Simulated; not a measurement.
Start from Ir in the fcc (Cu type) structure (space group Fm-3m, No. 225; a = 3.872 Å; relaxed with 0.1 eV smearing). Axes: x, y, z lie along the cube axes.

Level of theory: Kohn–Sham DFT with the PBE functional, run with PAW and 420 eV plane waves, no spin-orbit coupling.

Before the change:

Pressure: 0.0 GPa

The change: compressive biaxial strain of 2.00 % in the plane normal to [001], as in epitaxy on a mismatched substrate; the out-of-plane cell vector and the atoms relax.

Task: What does the calculation give for the energy relative to the base after the change?

Result: The energy goes up by 24 meV/atom.

Task: What happens to the pressure?

Result: The pressure (mean of the normal stresses, compression positive) goes from zero to 9.3 GPa.

Task: What does the calculation give for the out-of-plane strain after the change?

Result: The out-of-plane strain is +1.61 %.

Whether these cells are dynamically stable was not tested. All final runs are without spin polarisation.
